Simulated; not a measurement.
Consider this model of amorphous In9Ga9Zn9O36Cu.

```
CuGa9In9Zn9O36
1.0
    9.21952    -0.11306    -0.06142
   -0.11306     9.55973    -0.07549
   -0.06142    -0.07549     9.36729
In Ga Zn O Cu
9 9 9 36 1
Direct
  0.18103   0.45370   0.18242
  0.65285   0.30478   0.89934
  0.51630   0.97593   0.99586
  0.33363   0.43568   0.72610
  0.34041   0.84013   0.26694
  0.81040   0.50739   0.22139
  0.91640   0.19950   0.35983
  0.00312   0.56907   0.85413
  0.12302   0.93177   0.56004
  0.95611   0.26118   0.02880
  0.11930   0.54884   0.49496
  0.85322   0.92524   0.09831
  0.02513   0.76831   0.27708
  0.31778   0.72535   0.89843
  0.08001   0.93014   0.90779
  0.67426   0.87498   0.34753
  0.44053   0.11338   0.65602
  0.66758   0.67866   0.88490
  0.28883   0.18571   0.96107
  0.78091   0.02356   0.67567
  0.65816   0.34713   0.55660
  0.99232   0.25493   0.67416
  0.80563   0.67317   0.55108
  0.46341   0.54156   0.08286
  0.48318   0.53883   0.40211
  0.49518   0.79585   0.59592
  0.49348   0.20691   0.25480
  0.94550   0.06459   0.99466
  0.87913   0.31392   0.85122
  0.81766   0.72884   0.26755
  0.69874   0.50952   0.43401
  0.01434   0.71884   0.49969
  0.15055   0.25404   0.09407
  0.32151   0.55089   0.53776
  0.81410   0.64325   0.75984
  0.56180   0.40942   0.72943
  0.52046   0.99071   0.23890
  0.50109   0.20218   0.03841
  0.09163   0.16160   0.50065
  0.41258   0.41747   0.24008
  0.98485   0.49282   0.06100
  0.08857   0.45193   0.67791
  0.70642   0.86536   0.55038
  0.35192   0.94505   0.59331
  0.50832   0.74685   0.38504
  0.28251   0.97480   0.94832
  0.60021   0.08440   0.78145
  0.30154   0.21895   0.75519
  0.66173   0.52520   0.01714
  0.29445   0.52413   0.93403
  0.80482   0.20475   0.55829
  0.14055   0.75408   0.81110
  0.82413   0.99988   0.28209
  0.99280   0.99565   0.72810
  0.01240   0.80983   0.06841
  0.81025   0.28446   0.17561
  0.01958   0.42723   0.35809
  0.14511   0.92580   0.33250
  0.48127   0.21985   0.47590
  0.70189   0.85466   0.98095
  0.41803   0.75203   0.07277
  0.49195   0.72550   0.78982
  0.19118   0.65207   0.28011
  0.27746   0.21789   0.45757
```

Computed with PBE, scalar-relativistic without spin-orbit coupling (plane waves to 420 eV, PAW). Neutral PBE cell, relaxed on the zone centre alone; sampling for pressure and energy: a 2×2×2 Γ-centred mesh; Fermi-Dirac width 0.02 eV; collinear spin, started from a total moment of 1 μB.

A CHGNet melt-quench gave the starting glass, which DFT then relaxed. O atoms were pushed apart under 1.9 Å during the dynamics, to hinder bonds among them. The hot cell started wider than the set density and was brought back towards it in steps. It is the lowest in DFT energy of 2 quenches. It is a model cell: composition and starting density were chosen by hand, and all elements were melted together. No dispersion term was used. Its density started from a set value of 5.95 and ended at 5.81 g/cm³. Cooling (nominally 260 K/ps over its main leg) ran many orders faster than in experiment, which tends to leave more defects and strain. One small periodic cell is one sample of the glass; other quenches scatter about these values. Volume and shape were free in the relaxation.

### Question
Give the pressure and the spacing of the highest filled and lowest empty levels.

### Answer

| Quantity | Result |
|---|---|
| Pressure on a 2×2×2 Γ-centred mesh | 0.08 GPa |
| Largest single components of force and of stress on that mesh (the relaxation ran on the zone centre alone) | 0.15 eV/Å and 0.2 GPa |
| Gap on a 2×2×2 Γ-centred mesh (PBE) | none: a partly filled band crosses the Fermi level |
| Net moment | 0.00 μB |

### Question
At PBE and the zone centre, how localised are the states just below and above the Fermi level (participation number: the atoms over which a state spreads)?

### Answer
With the zone centre alone, the cell keeps a moment of 0.85 μB, which vanishes on the 2×2×2 mesh, and these two states lie 0.10 eV apart. The highest filled state is spread over 42.1 atoms' worth, largest on Cu64, with weights by element (charge in smoothed Voronoi cells) O 0.47, In 0.18, Zn 0.14. The lowest empty state is spread over 24.2 atoms' worth, largest on Cu64, with weights by element (charge in smoothed Voronoi cells) O 0.44, Cu 0.17, In 0.17.

On the 2×2×2 mesh, the levels at the Fermi energy are partly filled. A closed gap in one fast-quenched cell at PBE doesn't show the material to be a metal.

Bonds are counted up to In-In 3.12 Å, In-Ga 2.90 Å, In-Zn 2.90 Å, In-O 2.56 Å, In-Cu 3.01 Å, Ga-Ga 2.68 Å, Ga-Zn 2.68 Å, Ga-O 2.62 Å, Ga-Cu 2.79 Å, Zn-Zn 2.68 Å, Zn-O 2.32 Å, Zn-Cu 2.79 Å, O-O 1.58 Å, O-Cu 2.38 Å, Cu-Cu 2.90 Å. Two cations that share two anions don't count as bonded, nor two that share one unless they lie closer than In-In 3.04 Å, In-Ga 2.82 Å, In-Zn 2.82 Å, In-Cu 2.93 Å, Ga-Ga 2.61 Å, Ga-Zn 2.61 Å, Ga-Cu 2.72 Å, Zn-Zn 2.61 Å, Zn-Cu 2.72 Å, Cu-Cu 2.82 Å.
